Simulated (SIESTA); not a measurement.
Converging the k-point mesh: a (001) slab of Zr (cut from a parent of space group no. 194; 2 atoms in the cell)

```
CELL_PARAMETERS angstrom
      3.24615     0.00000     0.00000
     -1.62308     2.81125     0.00000
      0.00000     0.00000    16.58780
ATOMIC_POSITIONS crystal
  Zr 0.66667 0.33333 0.42200
  Zr 0.33333 0.66667 0.57800
```

Level of theory: GGA PBE, numerical atomic orbitals DZP, PseudoDojo PBE standard norm-conserving potentials (rewritten from UPF to PSML) (SIESTA).

Base settings: XC.functional = GGA; XC.authors = PBE; potentials = PseudoDojo PBE standard; PAO.BasisSize = DZP; PAO.EnergyShift = 0.005 Ry; MeshCutoff = 350 Ry; kgrid.MonkhorstPack = 11 11 1; OccupationFunction = MP; OccupationMPOrder = 0; ElectronicTemperature = 100 meV.

Only quantities that move along the ladder and can be compared are tabulated.

The starting cell has typed, rounded lattice constants, without a prior relaxation at this level. The slab is cut from that crystal, and its faces are unrelaxed. Its lattice was rescaled by up to half a per cent. Values carry the incompleteness of an atom-centred basis.

| kgrid.MonkhorstPack | free energy less the last step's (meV/atom) | largest difference of a force vector from the last step's (eV/Å) |
|---|---|---|
| 2 2 1 | -897.45 | 2.828 |
| 3 3 1 | 133.42 | 0.254 |
| 4 4 1 | 44.18 | 0.413 |
| 5 5 1 | -55.09 | 0.024 |
| 6 6 1 | -2.26 | 0.104 |
| 7 7 1 | 21.00 | 0.047 |
| 9 9 1 | -7.86 | 0.030 |
| 10 10 1 | 1.09 | 0.008 |
| 11 11 1 | 6.15 | 0.003 |
| 12 12 1 | -1.06 | 0.004 |
| 14 14 1 | 1.73 | 0.012 |
| 16 16 1 | -1.11 | 0.007 |
| 19 19 1 | -0.60 | 0.007 |
| 22 22 1 | 0.18 | 0.005 |
| 26 26 1 | -0.02 | 0.003 |
| 30 30 1 | 0.00 | 0.000 |

Coarsest kgrid.MonkhorstPack that holds the free energy within 2 meV/atom of the last step, with all finer ones: 12 12 1; the step before is off by 6.1 meV/atom.
